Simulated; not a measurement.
Functionals compared on OH on the 1x1 (111) surface of fcc Pd, one in a 2x2 cell, started at the site 'hollow Pd-Pd-Pd over Pd at depth 2.3 Å', in the program (plane waves, PAW). The structure was relaxed with PBE; the other rows are single points on it, each with its references at the same level. Cutoff 420 eV (500 eV for r2SCAN).

Slab: 18 atoms, 6.8 Å thick at the start under the adsorbate (thin: gaps and levels are the slab's own); k 6x6x1, smearing 0.1 eV, dipole-corrected; 8 atoms held, the rest relaxed; no symmetry held; no spin, no spin-orbit, no U, no dispersion correction. At the end it is bonded to 2 Pd. In PBE it is, or lies within 0.03 eV of, the lowest of the starts that converged. These notes are the PBE run's. Adsorption energies are against H2O(g) − ½ H2(g). A negative adsorption energy means that the adsorbate is more stable on the surface than in its reference.

```
functional  adsorption energy (eV)  work function of the top face (eV)  change of the work function (eV)  rough cost of the single point
----------  ----------------------  ----------------------------------  --------------------------------  ------------------------------
PBE                           0.66                                5.03                             -0.20                               –
RPBE                    (withheld)                          (withheld)                        (withheld)   around 4 core-minutes (rough)
r2SCAN                        0.41                                5.13                             -0.10  around 12 core-minutes (rough)
```

**Question.** Complete the blanks.

**Answer.** 
- RPBE, adsorption energy (eV): 0.87
- RPBE, work function of the top face (eV): 4.89
- RPBE, change of the work function (eV): -0.16

The program is an electronic-structure code.
